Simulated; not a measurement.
Here is the system:

```yaml
crystal:
  lattice:
    - [-2.68819, 2.70926, 5.25899]
    - [2.73034, -2.70926, 5.28066]
    - [2.68819, 2.70926, -5.25899]
  atoms:
    - { symbol: Zn, position: [0.00082, 0.00013, 0.00095] }
    - { symbol: Zn, position: [0.75082, 0.24987, 0.50069] }
    - { symbol: Si, position: [0.50033, 0.49978, 0.00011] }
    - { symbol: Si, position: [0.25033, 0.75022, 0.50055] }
    - { symbol: P, position: [0.87423, 0.85752, 0.48210] }
    - { symbol: P, position: [0.14175, 0.62500, 0.01675] }
    - { symbol: P, position: [0.37457, 0.39248, 0.51670] }
    - { symbol: P, position: [0.60714, 0.12500, 0.98214] }
```

No spin polarisation.

Method: plane-wave PAW DFT at the PBE level (unnamed code 420 eV), no spin-orbit coupling. Γ-centred 9×9×9 mesh, Fermi–Dirac width 0.05 eV.

Predict the stress, gap character and valence-band top at Γ.

The stress (xx, yy, zz, yz, xz, xy; compression positive) is (0.01, 0.00, 0.00, 0.00, -0.56, 0.00) GPa, the gap character is direct at Γ and the valence-band top at Γ (three highest levels, from the VBM) is 0.00, -0.14, -0.14 eV.

The cells carry an imposed strain or load. Whether these cells are dynamically stable was not tested. The cell was made from ZnSiP₂ in the chalcopyrite structure (space group I-42d, No. 122) by this change: tensor shear ε_xz = +0.40 %.
